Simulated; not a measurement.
The starting structures come from a database of crystals and need not be the phases stable at ambient conditions.

# Evanescent states of TaCuN2 (R-3m, not sure to be the ambient phase, 4 atoms a cell, 12.6 Å³ an atom, -4 GPa at this level) along the normal of (110)

Method: r2SCAN (plane waves, PAW).

The gap is the functional's own, uncorrected, and κ follows it; spin-orbit coupling is left out.

Energies count from the valence-band top; κ is the least over a 6×6 mesh across the current.

```
E (eV)     κ (1/Å)  where
------  ----------  -----
0.03         0.043  off Γ
0.09         0.072  off Γ
0.15         0.091  off Γ
0.21    (withheld)  off Γ
0.27    (withheld)  off Γ
0.33    (withheld)  off Γ
0.39    (withheld)  off Γ
0.45    (withheld)  off Γ
0.51    (withheld)  off Γ
0.57         0.104  off Γ
0.63         0.086  off Γ
0.69         0.057  off Γ
```

**Question.** Some entries are withheld; supply them.

**Answer.** 
- 0.21, κ (1/Å): 0.105
- 0.27, κ (1/Å): 0.116
- 0.33, κ (1/Å): 0.124
- 0.39, κ (1/Å): 0.131
- 0.45, κ (1/Å): 0.126
- 0.51, κ (1/Å): 0.117
